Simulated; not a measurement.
# LiF: biaxial strain +1.50 %, plane normal [001], relaxed out of plane

The parent structure is LiF in the rock salt structure (space group Fm-3m, No. 225; a = 4.0079 Å). Axes: x, y, z lie along the cube axes.

Perturbation: tensile biaxial strain of 1.50 % in the plane normal to [001], as in epitaxy on a mismatched substrate; the out-of-plane cell vector and the atoms relax.

Calculations: PBEsol, PAW, 420 eV (no spin-orbit coupling). k-mesh 14×14×14 (Γ-centred); smearing 0.05 eV (Fermi–Dirac).

```csv
quantity,base,changed,shift
volume per atom,8.05 Å³,8.20 Å³,+0.157 Å³
space group,Fm-3m (No. 225),I4/mmm (No. 139),–
energy relative to the base (free energy F),0 meV/atom,+1.5 meV/atom,+1.5 meV/atom
"pressure (mean of the normal stresses, compression positive)",-0.01 GPa,-1.26 GPa,-1.25 GPa
band gap,9.05 eV,8.86 eV,-0.19 eV
gap character,direct at Γ,direct at Γ,–
electron mass,0.88 mₑ (at Γ),0.87 mₑ (at Γ),–
"valence-band top at Γ (three highest levels, from the VBM)",–,"0.00, 0.00, -0.06 eV",–
out-of-plane strain,–,-1.05 %,–
ratio −ε⊥/ε∥,–,0.70,–
mean in-plane stress (compression positive),–,-1.9 GPa,–
```

Effective masses come from finite differences of ±0.01 Å⁻¹. No phonon test of stability was made. Labels are those of the standard path for the cell's own space group.
